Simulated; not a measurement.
A computed series for BaS: response to strain

Take BaS in the rock salt structure (space group Fm-3m, No. 225; a = 6.331 Å) as the base. Axes: x, y, z lie along the cube axes.

Strains are applied to the cell and any free atomic positions relax.

Method: PBEsol (PAW, without spin-orbit coupling).

Notes on the quantities. energy relative to the base: free energy F.

```csv
variant,smallest direct gap,band gap,energy relative to the base
base,2.13 eV,2.04 eV,0 meV/atom
tensor shear ε_xy = +1.14 %,2.10 eV,2.01 eV,+0.9 meV/atom
tensor shear ε_xy = +0.86 %,2.10 eV,2.02 eV,+0.5 meV/atom
tensor shear ε_xy = +1.43 %,2.09 eV,2.00 eV,+1.5 meV/atom
tensor shear ε_xy = +2.00 %,2.07 eV,1.98 eV,+2.9 meV/atom
tensor shear ε_xy = +0.29 %,2.12 eV,2.03 eV,+0.1 meV/atom
tensor shear ε_xy = +1.71 %,2.08 eV,1.99 eV,+2.1 meV/atom
tensor shear ε_xy = +0.57 %,…,2.02 eV,+0.2 meV/atom
```

Task: Complete the table.

Result: 
- tensor shear ε_xy = +0.57 %, smallest direct gap: 2.11 eV

Whether these cells are dynamically stable was not tested.
